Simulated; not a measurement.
## Li2Se: strain along the normal

Li2Se (antifluorite, Fm-3m, 18.057 Å³/atom at rest) under an equal strain ε in the (001) plane with the normal axis free, as in a coherent film. PBE in a plane-wave DFT program (PAW, default set), 420 eV, 10×10×10 Γ-centred mesh, Fermi-Dirac smearing 0.05 eV; ions are relaxed within the symmetry of each cell.

Here s stands for strain and y for normal strain.

```
strain (%)  normal strain (%)
----------  -----------------
-1.50                    0.79
-1.00                    0.53
-0.50                    0.25
0.00                     0.00
0.50                    -0.25
1.00                    -0.50
1.50                    -0.75
3.00                        ?
```

The 7 complete rows are fitted with a straight line, y against s. Means: s 0, y 0.010. About the means, the sum of products is -3.5900 and the sum of squares of s is 7.0000; the slope is their ratio. Least squares gives y = 0.010 - 0.5129·s. Residuals (row less fit): 0.011, 0.007, -0.016, -0.010, -0.004, 0.003, 0.009; standard error 0.011 (degrees of freedom: 5). The slope, about -0.51, approximates the elastic response of the normal axis, −2C12/C11 for this plane. The rows at -0.50, 0.50, 1.00 and 1.50 lie at exactly −s/2, which points to a starting guess that the relaxation kept as good enough, so residuals of about 0.01 are partly numerical.

Task: Predict the withheld y at s = 3.00 from the fit, and compare with the calculation.

Result: y = 0.010 - 0.5129 × 3.0 = -1.529%. The calculation gives -1.46%, 0.069% above the prediction (3.1 % of the range of y in the table with this row filled in). The row lies outside the fitted rows, so this is an extrapolation. From the scatter of the fitted rows alone, a prediction at this place has a standard error of 0.018%, so the miss is 3.8 times that.

One order more, fitted to all 13 runs of the series, follows each to about 0.01, so the miss is the next term of a smooth law. Rows are the converged runs of the series near zero and its far end; series whose fitted rows scatter by over a few per cent of the range, as at a crossing or softening among them, aren't shown in this form. Most that stay on the fit to the last digits aren't either.
